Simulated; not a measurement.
Here is the system:

```xyz
20
Lattice="5.1399 0.0000 0.0000 0.0000 5.9350 4.5903 0.0000 -2.9675 4.5903" Properties=species:S:1:pos:R:3 pbc="T T T"
O      0.0368     2.9539     5.2276
Li     2.5426    -1.4714     5.1542
Li     0.0344    -0.0235     2.8176
Li     2.5381     1.5148     7.3846
Ta    -0.0057     2.9552     9.0009
Ta     2.5799     1.4959     4.4337
Ta    -0.0305    -0.0460     6.7651
Ta     2.5981     4.4942     6.7795
O      4.4803     4.4508     3.3883
O      1.9172    -0.0469     3.4886
O      1.6183     2.7863     3.4120
O      4.1406    -1.6202     3.4670
O      4.2038     1.6198     3.4103
O      1.6391     3.1933     8.0640
O      1.0881     1.1997     5.7849
O      3.5689    -0.1705     1.1495
O      0.6212     1.4402     1.1532
O      3.0730     2.9105     5.7951
O      3.5301     0.2103     5.7317
O      0.9448     4.7964     5.8097
```

Spin-polarised, with starting moments of sign O+ Li0 Li0 Li0 Ta0 Ta0 Ta0 Ta0 O+ O0 O+ O0 O+ O0 O+ O0 O0 O+ O0 O+.

Computed with PBEsol, no SOC. k-mesh 5×4×5 (Γ-centred); smearing 0.01 eV (Fermi–Dirac).

Question: What is the computed gap of the supercell?

Answer: 0.96 eV.

Question: What is the computed pressure?

Answer: 3.0 GPa.

The magnetic state is the one reached from the starting moments; the real material's order can differ, and small cells can't hold many antiferromagnetic ones. The cell is small, so the values are those of an ordered compound at a high defect concentration; dilute-limit values will differ. The defect started on the Li site in a cell without symmetry (P1), and the atoms were relaxed with the lattice held at that of the host. The antisite O stays near the Li site, 2.1 Å from its nearest O, without forming an O–O bond; a start with a short, peroxide-like O–O bond may relax to a lower state with another gap and moment. With Ta present, leaving out spin-orbit coupling can change the band edges. Where the two band edges lie in opposite spin channels, the gap is a spin-flip gap. The cell was made from LiTaO3 (space group R3c, No. 161) by this change: O on a Li site (antisite). The defect cell is spin-polarised and ends with 3.0 μB.
